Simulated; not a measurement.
Surface: C(100) 2x1 dimer surface, 2 rows of 3 dimers, 6 layers, bottom layer H-capped and fixed; cell 10.1 x 7.5 Å; about 4 Å thick over the host's atoms, 24 atoms held. The numbers are results of PBE-D3(BJ) (plane waves to 420 eV, PAW), not measurements. k mesh 1 x 2 x 1. The slab states were run without spin polarisation. Results hold for this slab, coverage and mesh. Energies are static: no zero-point or thermal part. Each state was relaxed from one prepared geometry.

One SiF4 a cell is brought to C(100)-2x1. Relaxed result near the molecule:

```
atom    x (Å)   y (Å)   z (Å)
------  -----  ------  ------
Si(a0)  4.864   0.637   9.556
F(a1)   4.486   1.930   8.735
F(a2)   4.474  -0.650   8.730
F(a3)   6.408   0.632   9.869
F(a4)   4.061   0.633  10.913
```

Task: What is the adsorption energy against the free SiF4 and the slab before, and how much of it is dispersion?

Result: -0.25 eV (negative: bound); the D3 term gives -0.25 eV of it. Its closest contacts to the rest of the cell: F(a1)...C(56) 3.25 Å, F(a2)...C(70) 3.26 Å, F(a2)...C(42) 3.27 Å.
